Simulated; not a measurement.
# S on the 1x1 (0001) surface of hcp Co, ferromagnetic, one in a 2x1 cell, started at the site 'hollow Co-Co-Co over Co at depth 2.0 Å'

All values below come from PBE (plane waves to 420 eV, PAW).

Set-up: 9 atoms, 6.0 Å thick at the start under the adsorbate (thin: gaps and levels are the slab's own); mesh 7x14x1; 0.1 eV smearing; dipole correction on; 4 atoms held, the rest relaxed; symmetry of the start imposed; spin-polarised, no spin-orbit, no U, no dispersion correction. At the end it is bonded to 3 Co. In PBE it is, or lies within 0.03 eV of, the lowest of the starts that converged.

The adsorption energy against ⅛ S8(g) is -1.29 eV. The work function of the top face is 4.91 eV. The change of the work function is -0.060 eV and the change of the step from the bottom to the top vacuum level, against the clean slab comes out as -0.050 eV. The energy released by relaxation comes out as 0.18 eV and the height of the binding atom over the mean of the host atoms within 0.3 Å of the top one comes out as 3.128 bohr. The magnetic moment of the cell is 12.72 μB. The three nearest host atoms of the binding atom, periodic images included, are Co at 2.20 Å, the Co straight below it in the second layer is at 3.63 Å, and the largest move of a host atom is 0.07 Å. The cost is very roughly 5 core-minutes.

A negative adsorption energy means that the adsorbate is more stable on the surface than in its reference.
